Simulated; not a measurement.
## NaCl: response to strain

Base system: NaCl in the rock salt structure (space group Fm-3m, No. 225; a = 5.6955 Å). Axes: x, y, z lie along the cube axes.

Strains are applied to the cell and any free atomic positions relax; under biaxial strain the out-of-plane vector relaxes too.

The values are results of PBE (plane waves to 420 eV, PAW, no spin-orbit coupling), not measurements.

Candidates:
(a) biaxial strain +2.50 %, plane normal [111], relaxed out of plane
(b) biaxial strain +0.42 %, plane normal [111], relaxed out of plane
(c) biaxial strain −0.42 %, plane normal [111], relaxed out of plane
(d) biaxial strain +1.25 %, plane normal [111], relaxed out of plane

Problem. Order them by out-of-plane strain, highest first.

Solution. (c) biaxial strain −0.42 %, plane normal [111], relaxed out of plane (+0.33 %), (b) biaxial strain +0.42 %, plane normal [111], relaxed out of plane (-0.31 %), (d) biaxial strain +1.25 %, plane normal [111], relaxed out of plane (-0.95 %), (a) biaxial strain +2.50 %, plane normal [111], relaxed out of plane (-1.92 %)

Whether these cells are dynamically stable was not tested.

The program is an electronic-structure code.
